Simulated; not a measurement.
Step 1 of the relaxation of Bi on the P site in zinc-blende GaP, charge 0: positions (Å) and forces (eV/Å). Level of theory: PBE, PAW (plane waves to 420 eV). 2×2×2 shifted k-points, no spin polarisation. The relaxation began from host sites, with small random moves. Other starts of this defect can end lower.

```
64
Lattice="11.0145 0.0000 0.0000 0.0000 0.0000 -11.0145 0.0000 11.0145 0.0000" Properties=species:S:1:pos:R:3:forces:R:3 pbc="T T T"
Ga    -0.0015    -0.0088    -0.0008   -0.1368   -0.0447   -0.1799
Ga    -0.0062     2.8133    -2.7527   -1.5999   -2.9065   -2.0203
Ga     2.6961     2.7465     0.0154    2.0247   -1.8299    1.7404
Ga     2.7583    -0.0076    -2.7523   -0.2193   -0.0511   -0.2213
Bi     1.3810     4.1793    -1.4115    0.3648    0.0377    0.5331
P      1.3990     1.3627    -4.1844   -0.3190    0.1516    0.6406
P      4.1071     1.3218    -1.3821    0.2193    0.7126    0.2407
P      4.1467     4.1683    -4.1741   -0.1365   -0.4652    0.3710
Ga     0.0248     5.5547     0.0271   -2.1369    1.3394    1.4238
Ga     0.0071     8.2565    -2.7569    0.0747    0.3264    0.0203
Ga     2.7588     8.2536     0.0010   -0.0557    0.1475   -0.0552
Ga     2.7755     5.5390    -2.7996    1.9909    1.4240   -1.7159
P      1.3754     9.6464    -1.3752    0.0372   -0.1742    0.0072
P      1.3850     6.8766    -4.0715   -0.1233    0.3517   -0.9779
P      4.0837     6.8466    -1.3733    0.6863    0.4992   -0.1141
P      4.1317     9.6394    -4.1217   -0.0164   -0.0948   -0.1048
Ga     0.0002    -0.0087    -5.5050   -0.0781    0.0031   -0.1302
Ga    -0.0069     2.7591    -8.2591   -0.0008    0.0023    0.1640
Ga     2.7486     2.7465    -5.5095    0.1773    0.1655   -0.1496
Ga     2.7470     0.0051    -8.2576   -0.0089    0.0294   -0.0624
P      1.3741     4.1351    -6.8769    0.0118   -0.0263   -0.0534
P      1.3206     1.3561    -9.6350    0.4262    0.1048    0.1878
P      4.1356     1.3730    -6.8778   -0.0277    0.0659   -0.1249
P      4.1045     4.1494    -9.5871    0.2212   -0.4168   -0.5150
Ga    -0.0052     5.5136    -5.5109    0.0390   -0.0538    0.2671
Ga    -0.0064     8.2651    -8.2562    0.3063   -0.1795   -0.2047
Ga     2.7462     8.2658    -5.5063   -0.0540   -0.0583    0.1239
Ga     2.7481     5.5142    -8.2591   -0.0377    0.0408    0.3008
P      1.3756     9.6405    -6.8925   -0.0287   -0.1013    0.0679
P      1.3985     6.8408    -9.6731   -0.0802    0.8788    0.7285
P      4.1294     6.8894    -6.8769   -0.0127    0.0305   -0.0749
P      4.1309     9.6462    -9.6408   -0.0098   -0.0857    0.0287
Ga     5.5146     0.0003    -0.0052   -0.0271   -0.0877   -0.0386
Ga     5.5118     2.7612    -2.7517   -0.2552   -0.1618   -0.0577
Ga     8.2530     2.7510     0.0034    0.4199   -0.0011   -0.0506
Ga     8.2630    -0.0077    -2.7578   -0.0828   -0.0119    0.0500
P      6.8800     4.1225    -1.3757    0.0393    0.1821    0.0669
P      6.8930     1.3758    -4.1315   -0.0768    0.0426   -0.0150
P      9.6691     1.3549    -1.4230   -0.2876    0.2487    0.3676
P      9.6612     4.1013    -4.0836   -0.5839    0.4560   -0.8597
Ga     5.4986     5.5068     0.0024   -0.1052   -0.1429    0.0536
Ga     5.5038     8.2544    -2.7588   -0.1163   -0.1211    0.2202
Ga     8.2633     8.2681     0.0048    0.1391   -0.1395   -0.2368
Ga     8.2662     5.5132    -2.7579    0.0063   -0.0630    0.0662
P      6.8801     9.6296    -1.3772    0.0562    0.0196   -0.0167
P      6.8886     6.8877    -4.1373   -0.0078   -0.0742    0.0656
P      9.6825     6.8913    -1.4162   -0.5915    0.0407    0.6143
P      9.6354     9.6344    -4.1224    0.0533   -0.0939   -0.1629
Ga     5.5025     0.0026    -5.5001    0.0543   -0.0328    0.0263
Ga     5.5015     2.7569    -8.2670    0.0640   -0.0104    0.0977
Ga     8.2640     2.7579    -5.5146    0.0232    0.0713    0.1349
Ga     8.2698     0.0014    -8.2602   -0.0984   -0.0472    0.0414
P      6.8871     4.1386    -6.8865   -0.0001   -0.0113    0.0147
P      6.8881     1.3702    -9.6422   -0.0598    0.0699    0.0527
P      9.6293     1.3797    -6.8854    0.1060   -0.0311    0.0465
P      9.6624     4.1694    -9.5994   -0.2523   -0.2117   -0.4842
Ga     5.5052     5.5079    -5.4985    0.2369    0.1663   -0.3339
Ga     5.5135     8.2622    -8.2672   -0.1297    0.0116    0.0446
Ga     8.2574     8.2564    -5.5142    0.0507    0.1221    0.0262
Ga     8.2654     5.5148    -8.2629   -0.1490    0.0061    0.0825
P      6.8753     9.6358    -6.8833    0.0961    0.0643   -0.0205
P      6.8789     6.8848    -9.6451    0.0836   -0.0134   -0.0067
P      9.6363     6.8905    -6.8902   -0.0016   -0.0229    0.1107
P      9.6458     9.6394    -9.6342   -0.1014   -0.0470   -0.0407
```

The cell's energy here lies 1.77 eV above the relaxed end, reached after 4 steps.
